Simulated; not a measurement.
Input for (CsGeBr3)1/(CsCaBr3)1 cubic perovskite (001) superlattice on CsCaBr3 (CsGeBr3 and CsCaBr3 held in this type, which need not be the stable form; untilted and non-polar, as the cell's symmetry holds it, where a distortion can lie lower):

Input:
```yaml
crystal:
  lattice:
    - [5.77, 0.0, 0.0]
    - [0.0, 5.77, 0.0]
    - [0.0, 0.0, 11.251]
  atoms:
    - { symbol: Cs, position: [0.0, 0.0, 0.0] }
    - { symbol: Br, position: [0.5, 0.5, 0.0] }
    - { symbol: Ge, position: [0.5, 0.5, 0.2435783] }
    - { symbol: Br, position: [0.5, 0.0, 0.2435783] }
    - { symbol: Br, position: [0.0, 0.5, 0.2435783] }
    - { symbol: Cs, position: [0.0, 0.0, 0.4871567] }
    - { symbol: Br, position: [0.5, 0.5, 0.4871567] }
    - { symbol: Ca, position: [0.5, 0.5, 0.7435783] }
    - { symbol: Br, position: [0.5, 0.0, 0.7435783] }
    - { symbol: Br, position: [0.0, 0.5, 0.7435783] }
basis:
  ecutwfc: 420
  ecutrho_ratio: 4
  xc_grid: 2
kpoints:
  mp_grid: { grid: [4, 4, 2] }
hamiltonian:
  xc: pbe
  dispersion: none
  pseudopotentials: { kind: paw }
scf:
  n_extra_bands: 11
  occupations: { method: fermi_dirac, width: 0.01 }
output:
  forces: true
  stress: true
  eigenstates:
    kpoints:
      - [0, 0, 0]
      - [0, 0, 0.5]
      - [0.5, 0.5, 0]
      - [0.5, 0, 0]
      - [0, 0.5, 0]
    e_range: [-4.0, 6.0]
    localisation: true
relax:
  f_tol: 0.02
  max_steps: 60
  cell: { fix: [a, b, angles], stress_tol: 0.08 }
```

Calculation: PBE (plane waves to 420 eV, PAW). Scalar-relativistic, without spin–orbit coupling. Its k-point mesh 4×4×2, Fermi–Dirac width 0.01 eV.

Task: What does the end of the output print (band table and long remarks left out, numbers rounded to eight decimals)?

Result: 
```
SCF converged after 6 iterations
Free energy (F): -34167.930311 eV
Harris-Foulkes:  -34167.930311 eV  (|F-HF|=2.40e-10)
Internal energy: -34167.930311 eV  (E = F + TS)
E sigma→0 (E₀):  -34167.930311 eV
Fermi energy:    3.761109 eV
--- Per-component energies (eV) ---
  E_band       = -627.198797
  E_kinetic    = 1469.056238
  E_local      = -6093.333070  (includes V_loc(G=0)·N_el)
  E_nonlocal   = 956.570689
  E_hartree    = 2312.332544
  E_xc         = -2148.565363
  E_vxc        = -1109.615347  (∫ρ·V_xc dr)
  E_paw        = -26483.806300  (= ΣΔE_a)
  E_vpaw       = -474.542540  (= ΣTr[D̂ρ^β])
  E_aug_tail   = 0.000240  (compensation charges beyond the density's cutoff)
  E_ewald      = -4180.185289
  E_smearing   = 0.000000  (= −TS)
  E_closure    = 0.000000  (closes the sum)
  Σ components = -34167.930311   (vs F -34167.930311, Δ=0.00e0)
--- Forces (eV/Å), atoms counted from 1 ---
  atom   1  Cs     0.00000000     0.00000000     0.00044681
  atom   2  Br     0.00000000     0.00000000     0.00419206
  atom   3  Ge     0.00000000     0.00000000     0.00000000
  atom   4  Br    0.00000000    0.00000000     0.00000000
  atom   5  Br     0.00000000     0.00000000     0.00000000
  atom   6  Cs     0.00000000     0.00000000    -0.00044681
  atom   7  Br     0.00000000     0.00000000    -0.00419206
  atom   8  Ca     0.00000000    0.00000000     0.00000000
  atom   9  Br     0.00000000     0.00000000     0.00000000
  atom  10  Br     0.00000000     0.00000000     0.00000000
  max |Σ_I F_I| component: 8.67e-19 eV/Å
--- Stress (GPa, compression-positive) ---
       -0.581207       0.000000       0.000000
        0.000000      -0.581207       0.000000
        0.000000       0.000000       0.024701
  P = ⅓ Tr σ = -0.3792 GPa (-3.792 kbar)
--- Relaxed structure (3 steps of the walk, 3 accepted, 1 SCFs on fresh bases) ---
  F+E_penalty+E_count = -34167.93031108 eV   max|allowed force component| = 4.192e-3 eV/Å   (the final SCF, on the basis selected at the relaxed cell)
  cell:  # Å, volume = 377.8912 Å³
    - [5.77, 0.0, 0.0]
    - [0.0, 5.77, 0.0]
    - [0.0, 0.0, 11.35050310]
  atoms:
    - { symbol: Cs, position: [0.0, 0.0, 0.00011611] }
    - { symbol: Br, position: [0.5, 0.5, -0.00129171] }
    - { symbol: Ge, position: [0.5, 0.5, 0.24357832] }
    - { symbol: Br, position: [0.5, 0.0, 0.24357832] }
    - { symbol: Br, position: [0.0, 0.5, 0.24357832] }
    - { symbol: Cs, position: [0.0, 0.0, 0.48704053] }
    - { symbol: Br, position: [0.5, 0.5, 0.48844835] }
    - { symbol: Ca, position: [0.5, 0.5, 0.74357832] }
    - { symbol: Br, position: [0.5, 0.0, 0.74357832] }
    - { symbol: Br, position: [0.0, 0.5, 0.74357832] }
```

Cost: about 60 core-seconds (a rough figure).
